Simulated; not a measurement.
InP under load (space group F-43m), PBE with spin-orbit coupling, rigid bands. Condition of this run: hydrostatic pressure of -1 GPa (compression positive) (the target of the relaxation). Band gap 0.56 eV, N_c = 3.18e17 cm⁻³ and N_v = 2.39e19 cm⁻³ at 300 K, conductivity masses of 0.0580 mₑ (electrons) and 0.584 mₑ (holes). Take k_BT = 0.02585 eV.

### Question
What thermal injection velocity √(2k_BT/πm) limits a ballistic channel?

### Answer
2.23e7 cm/s for electrons and 7.04e6 cm/s for holes, a ratio of √(m_h/m_e) = 3.17, for dilute carriers.

### Question
Find the intrinsic carrier density and the intrinsic Fermi level.

### Answer
n_i = √(N_c N_v) exp(−E_g/2k_BT) = 2.76e18 × exp(−10.83) = 5.5e13 cm⁻³. The level lies (k_BT/2) ln(N_v/N_c) = 56 meV from mid-gap (positive towards the conduction band). Each 0.1 eV added to the gap lowers n_i by a factor of 6.9.

Rigid bands with the computed gap, which PBE puts far too low for InP, so that the real intrinsic density is lower by orders of magnitude; masses take one relaxation time for all states. Geometry: cell and atoms relaxed with PBEsol.
